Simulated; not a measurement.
Consider CsPbBr$_{3}$ in the cubic perovskite structure (space group Pm-3m, No. 221; a = 5.872 Å). Axes: x, y, z lie along the cube axes.

Perturbation: uniaxial strain ε_xx = −1.33 %, all other strain components held at zero, atoms relaxed at fixed cell.

Levels (PAW): PBEsol (420 eV, spin-orbit coupling left out); PBEsol+SOC (420 eV, noncollinear with spin-orbit coupling).

The geometry is relaxed with PBEsol.

PBEsol width of the top valence band: 2.16 eV
PBEsol lowest conduction level above the VBM at special points: A 1.34 eV; R 1.91 eV; M 1.95 eV; X 2.45 eV
PBEsol gap character: direct at A

Predict the width of the top valence band, lowest conduction level above the VBM at special points and gap character from PBEsol+SOC.

The width of the top valence band shrinks by 0.09 eV to 2.07 eV; the lowest conduction level above the VBM at special points becomes A 0.16 eV; R 1.13 eV; M 1.14 eV; X 2.12 eV (PBEsol: A 1.34 eV; R 1.91 eV; M 1.95 eV; X 2.45 eV); the gap character stays direct at A.

Single points use the geometry relaxed with PBEsol. The spin-orbit shifts are approximate. Spin-orbit coupling, missing from the scalar runs, can matter with Pb. No phonon test of stability was made. Many cubic perovskites are stable only at high temperature; tilts and polar distortions were not tested. This is not the structure that CsPbBr3 has at room temperature and ambient pressure. A zero or small gap of CsPbBr3 under uniaxial strain ε_xx = −1.33 % can be the functional's error rather than a property of the material. k-point labels follow each cell's own Brillouin zone.
